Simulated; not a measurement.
Start from CdTe in the zinc blende structure (space group F-43m, No. 216; a = 6.6180 Å). Axes: x, y, z lie along the cube axes.

Calculations: PBE, PAW, 420 eV (no spin-orbit coupling).

For the base:

```
Property            Result
-------------  -----------
Pressure          0.00 GPa
Gap character  direct at Γ
```

The change: tensile biaxial strain of 2.30 % in the plane normal to [110], as in epitaxy on a mismatched substrate; the out-of-plane cell vector and the atoms relax.

Task: Predict the new pressure.

Result: The pressure (mean of the normal stresses, compression positive) goes from zero to -0.90 GPa.

Task: Estimate the effect on the gap character.

Result: The gap character remains direct at Γ.

A biaxial case was relaxed in a doubled cell and then solved in the primitive one. With Te present, leaving out spin-orbit coupling can change the band edges. Whether these cells are dynamically stable was not tested. Labels are those of the standard path for the cell's own space group.
